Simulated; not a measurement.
Start of a relaxation of BAs 24R (hchhchhh) (a stacking that need not occur in nature):

```xyz
48
Lattice="3.4008 0.0000 0.0000 -1.7004 2.9452 0.0000 0.0000 0.0000 66.6420" Properties=species:S:1:pos:R:3 pbc="T T T"
B      0.0000     0.0000     0.0000
As     0.0000     0.0000     2.0826
B      0.0000     3.9269     2.7767
As     0.0000     3.9269     4.8593
B      0.0000     1.9635     5.5535
As     0.0000     1.9635     7.6361
B      0.0000     3.9269     8.3303
As     0.0000     3.9269    10.4128
B      0.0000     1.9635    11.1070
As     0.0000     1.9635    13.1896
B      0.0000     0.0000    13.8837
As     0.0000     0.0000    15.9663
B      0.0000     1.9635    16.6605
As     0.0000     1.9635    18.7431
B      0.0000     0.0000    19.4372
As     0.0000     0.0000    21.5198
B      0.0000     1.9635    22.2140
As     0.0000     1.9635    24.2965
B      0.0000     0.0000    24.9907
As     0.0000     0.0000    27.0733
B      0.0000     3.9269    27.7675
As     0.0000     3.9269    29.8500
B      0.0000     0.0000    30.5442
As     0.0000     0.0000    32.6268
B      0.0000     3.9269    33.3210
As     0.0000     3.9269    35.4035
B      0.0000     1.9635    36.0977
As     0.0000     1.9635    38.1803
B      0.0000     3.9269    38.8745
As     0.0000     3.9269    40.9570
B      0.0000     1.9635    41.6512
As     0.0000     1.9635    43.7338
B      0.0000     3.9269    44.4280
As     0.0000     3.9269    46.5105
B      0.0000     1.9635    47.2047
As     0.0000     1.9635    49.2873
B      0.0000     0.0000    49.9815
As     0.0000     0.0000    52.0640
B      0.0000     1.9635    52.7582
As     0.0000     1.9635    54.8408
B      0.0000     0.0000    55.5350
As     0.0000     0.0000    57.6175
B      0.0000     3.9269    58.3117
As     0.0000     3.9269    60.3943
B      0.0000     0.0000    61.0885
As     0.0000     0.0000    63.1710
B      0.0000     3.9269    63.8652
As     0.0000     3.9269    65.9478
```

Level of theory: PBE (plane waves to 420 eV, PAW). Spin–orbit coupling is left out. Its k-point mesh 9×9×1, Fermi–Dirac width 0.01 eV.

Held fixed: nothing of the cell; free forces relaxed under 0.01 eV/Å.

Q: What does it relax into, and how much energy is released?

A: The energy falls by 0.058 eV, and the end has space group R3m, which the start had and the run cannot lower.

```xyz
48
Lattice="3.3879 0.0000 0.0000 -1.6939 2.9340 0.0000 0.0000 0.0000 67.0534" Properties=species:S:1:pos:R:3 pbc="T T T"
B      0.0000     0.0000     0.0074
As     0.0000     0.0000     2.1056
B      0.0000     3.9120     2.8068
As     0.0000     3.9120     4.8841
B      0.0000     1.9560     5.5817
As     0.0000     1.9560     7.6815
B      0.0000     3.9120     8.3833
As     0.0000     3.9120    10.4813
B      0.0000     1.9560    11.1826
As     0.0000     1.9560    13.2599
B      0.0000     0.0000    13.9575
As     0.0000     0.0000    16.0572
B      0.0000     1.9560    16.7601
As     0.0000     1.9560    18.8564
B      0.0000     0.0000    19.5597
As     0.0000     0.0000    21.6564
B      0.0000     1.9560    22.3585
As     0.0000     1.9560    24.4567
B      0.0000     0.0000    25.1580
As     0.0000     0.0000    27.2353
B      0.0000     3.9120    27.9329
As     0.0000     3.9120    30.0326
B      0.0000     0.0000    30.7345
As     0.0000     0.0000    32.8325
B      0.0000     3.9120    33.5338
As     0.0000     3.9120    35.6111
B      0.0000     1.9560    36.3087
As     0.0000     1.9560    38.4083
B      0.0000     3.9120    39.1112
As     0.0000     3.9120    41.2076
B      0.0000     1.9560    41.9108
As     0.0000     1.9560    44.0075
B      0.0000     3.9120    44.7097
As     0.0000     3.9120    46.8079
B      0.0000     1.9560    47.5091
As     0.0000     1.9560    49.5864
B      0.0000     0.0000    50.2840
As     0.0000     0.0000    52.3838
B      0.0000     1.9560    53.0856
As     0.0000     1.9560    55.1836
B      0.0000     0.0000    55.8849
As     0.0000     0.0000    57.9622
B      0.0000     3.9120    58.6598
As     0.0000     3.9120    60.7595
B      0.0000     0.0000    61.4623
As     0.0000     0.0000    63.5587
B      0.0000     3.9120    64.2619
As     0.0000     3.9120    66.3587
```
